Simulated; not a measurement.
Start of a relaxation of Ga(P,As) alloy cell Ga2AsP (zinc blende start), prepared with a machine-learned potential:

```
CELL_PARAMETERS angstrom
     -5.62493     5.62501     5.62464
      5.62450    -5.62563     5.62482
      5.62493     5.62563    -5.62526
ATOMIC_POSITIONS crystal
  Ga 0.00143 0.25026 0.76223
  Ga 0.99872 0.49959 0.49829
  Ga 0.98985 0.75004 0.24042
  Ga 0.24862 0.01104 0.75942
  Ga 0.00878 0.99910 0.99834
  Ga 0.25141 0.25033 0.48944
  Ga 0.25945 0.50051 0.24933
  Ga 0.50119 0.74955 0.73977
  Ga 0.24033 0.73870 0.00164
  Ga 0.50977 0.00047 0.50970
  Ga 0.49103 0.24967 0.24054
  Ga 0.75939 0.49963 0.75933
  Ga 0.49892 0.50041 0.00912
  Ga 0.75279 0.76129 0.50217
  Ga 0.74849 0.98905 0.24814
  Ga 0.73946 0.24986 0.99067
  P  0.24963 0.49763 0.00168
  As 0.25094 0.75241 0.75270
  As 0.24974 0.99917 0.49974
  P  0.49819 0.25221 0.99977
  P  0.24957 0.24983 0.24546
  As 0.50149 0.50001 0.75260
  P  0.50196 0.74960 0.49726
  As 0.75229 0.00076 0.99870
  As 0.49853 0.99920 0.25024
  P  0.75219 0.25000 0.75194
  As 0.74762 0.50177 0.50012
  P  0.00024 0.75062 0.00006
  P  0.74769 0.74722 0.25025
  P  0.99915 0.00173 0.75165
  As 0.00039 0.24821 0.50296
  As 0.00075 0.50012 0.24633
```

Level of theory: PBE (plane waves to 420 eV, PAW). No spin–orbit coupling. Its k-point mesh 3×3×3, Fermi–Dirac width 0.01 eV.

Held fixed: nothing of the cell; free forces relaxed under 0.03 eV/Å.

What does it relax into, and how much energy is released?

The energy falls by 0.107 eV, and the end has space group P1.

```
CELL_PARAMETERS angstrom
     -5.62453     5.62333     5.62355
      5.62276    -5.62538     5.62383
      5.62484     5.62568    -5.62559
ATOMIC_POSITIONS crystal
  Ga 0.00160 0.25037 0.75923
  Ga 0.99843 0.49962 0.49811
  Ga 0.99361 0.75025 0.24412
  Ga 0.24830 0.00756 0.75562
  Ga 0.00587 0.99943 0.99862
  Ga 0.25172 0.25022 0.49290
  Ga 0.25619 0.50045 0.24959
  Ga 0.50105 0.74964 0.74314
  Ga 0.24383 0.74185 0.00148
  Ga 0.50637 0.00049 0.50655
  Ga 0.49466 0.24974 0.24405
  Ga 0.75612 0.49947 0.75583
  Ga 0.49823 0.50046 0.00560
  Ga 0.75259 0.75802 0.50202
  Ga 0.74823 0.99234 0.24792
  Ga 0.74284 0.24972 0.99438
  P  0.24996 0.49806 0.00204
  As 0.25036 0.75230 0.75236
  As 0.25002 0.99979 0.49990
  P  0.49781 0.25210 0.99989
  P  0.24997 0.24993 0.24577
  As 0.50187 0.49995 0.75190
  P  0.50225 0.75016 0.49797
  As 0.75203 0.00022 0.99829
  As 0.49804 0.99826 0.25004
  P  0.75202 0.24997 0.75219
  As 0.74787 0.50188 0.50015
  P  0.99999 0.74992 0.00002
  P  0.74792 0.74787 0.25001
  P  0.99999 0.00200 0.75206
  As 0.00017 0.24793 0.50210
  As 0.00007 0.50003 0.24615
```
